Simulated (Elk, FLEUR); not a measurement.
Code comparison for Li₃Gd (P6_3/mmc, 8 atoms in the cell)

Self-consistent single point.

```xyz
8
Lattice="6.4191 0.0000 0.0000 -3.2095 5.5591 0.0000 0.0000 0.0000 5.0400" Properties=species:S:1:pos:R:3 pbc="T T T"
Li     1.4407     0.8318     3.7800
Li     1.7688     4.7273     1.2600
Li     0.0000     1.6636     1.2600
Li     3.2095     3.8955     3.7800
Li     4.9784     0.8318     3.7800
Li    -1.7688     4.7273     1.2600
Gd     3.2095     1.8530     1.2600
Gd     0.0000     3.7061     3.7800
```
Moments meant for the start (each program seeds them in its own way; μB, in the order of the atoms Li Li Li Li Li Li Gd Gd): 0.0 0.0 0.0 0.0 0.0 0.0 7.0 7.0.

All programs got the same cell, k-point mesh and kind of occupations, and the same starting moments (in FLEUR's words: jspins = 2; fermiSmearingEnergy = 0.00183747 Htr; mesh (inpgen div1-3) = 5 5 5); potentials, basis and cutoffs are each program's usual ones.

| code | model | size of the net moment (μB/atom) | k-points | cutoff |
|---|---|---|---|---|
| FLEUR | PBEsol, all-electron FLAPW (FLEUR), scalar-relativistic valence | 2.18 | 15 | Kmax 4 1/bohr |
| Elk | PBEsol, all-electron FP-LAPW, Elk's shipped species files, default APW+lo basis | 2.16 | 27 | rgkmax 7 |

The spread over the programs that give each value: size of the net moment within 0.02 μB/atom.

The starting cell comes from a database of computed structures (which also holds hypothetical and non-ambient phases and stackings), without a prior relaxation at this level. On FLEUR's run: Spin-orbit coupling is off. The magnetic order is the one reached from the typed start; others were not searched systematically. With U or open f shells several self-consistent states can exist. The f electrons are in the valence without U or exact exchange, which can misplace them near the Fermi level. Spin-orbit terms, which matter for f shells, are left out. Values depend on the basis (sphere radii, cutoffs, local orbitals), which need not be converged.

Q: Why do the programs differ, and what cannot be compared?

A: Differences of this kind can come from the potentials, where these differ, and from what each basis and cutoff leave unconverged. The zero of total energies and Fermi levels follows the potentials and each program's conventions, so they are not compared here. FLEUR and Elk treat all electrons, but the usual bases taken here (sphere radii, linearisation, local orbitals, empty states) were not tested for convergence, so the values are no reference for the others. Site moments depend on each program's spheres or projections; the total moment of the cell does not. The programs reduce the same mesh by symmetry to different extents, which changes the work and not the result.

Left out of this page: unnamed code (with a known weakness of the program); Quantum ESPRESSO (stopped by limits of time or memory).
